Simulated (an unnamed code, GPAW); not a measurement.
A GPAW input for a self-consistent single point of ZrGa2 (Cmmm, 6 atoms in the cell) (DFT PBEsol, plane waves, GPAW PAW datasets PBEsol (made by gpaw-setup)):

```python
from ase import Atoms
from ase.units import GPa
from gpaw import GPAW

atoms = Atoms(['Zr', 'Zr', 'Ga', 'Ga', 'Ga', 'Ga'],
              cell=[[1.972491, -6.393375, 0.000000],
                    [1.972491, 6.393375, 0.000000],
                    [0.000000, 0.000000, 4.086076]],
              scaled_positions=[[0.350380, 0.649620, 0.500000],
                                [0.649620, 0.350380, 0.500000],
                                [0.000000, 0.000000, 0.500000],
                                [0.500000, 0.500000, 0.000000],
                                [0.178190, 0.821810, 0.000000],
                                [0.821810, 0.178190, 0.000000]],
              pbc=True)

calc = GPAW(mode={'name': 'pw', 'ecut': 600},
            xc='PBEsol',
            kpts=(5, 5, 5),
            occupations={'name': 'fermi-dirac', 'width': 0.1},
            nbands=-12,
            convergence={'density': 1e-05},
            symmetry={'symmorphic': False, 'tolerance': 0.0005},
            maxiter=100,
            txt='-')

atoms.calc = calc

energy = atoms.get_potential_energy()
print('Energy (eV):', round(energy, 6))
forces = atoms.get_forces()
print('Forces (eV/Ang):')
print(forces.round(5))
stress = atoms.get_stress()
print('Stress (GPa, Voigt):', (stress / GPa).round(4))
```

Q: Write the same calculation as an input for the unnamed code.

A: One input that does it (others would too):

Unnamed-code input:
```yaml
crystal:
  lattice:
    - [1.972491, -6.393375, 0.000000]
    - [1.972491, 6.393375, 0.000000]
    - [0.000000, 0.000000, 4.086076]
  atoms:
    - { symbol: Zr, position_ang: [1.972491, 1.913154, 2.043038] }
    - { symbol: Zr, position_ang: [1.972491, -1.913154, 2.043038] }
    - { symbol: Ga, position_ang: [0.000000, 0.000000, 2.043038] }
    - { symbol: Ga, position_ang: [1.972491, 0.000000, 0.000000] }
    - { symbol: Ga, position_ang: [1.972491, 4.114904, 0.000000] }
    - { symbol: Ga, position_ang: [1.972491, -4.114904, 0.000000] }
kpoints:
  mp_grid: { grid: [5, 5, 5] }
hamiltonian:
  xc: pbesol
  pseudopotentials: { paw: { folder: ./paw }, kind: paw }
scf:
  occupations: { method: fermi_dirac, width: 0.0073 Ry }
output:
  forces: true
  eigenvalues: true
  stress: true
```

Basis, cutoffs, solver keys and any potentials are the target program's own. This input uses DFT, PBEsol, plane waves, PAW files made with PBE. The width in Ry is rounded to four decimals.

The starting cell comes from a database of computed structures (which also holds hypothetical and non-ambient phases and stackings), without a prior relaxation at this level. Its lattice was rescaled by a random factor within 2.5 % of one.
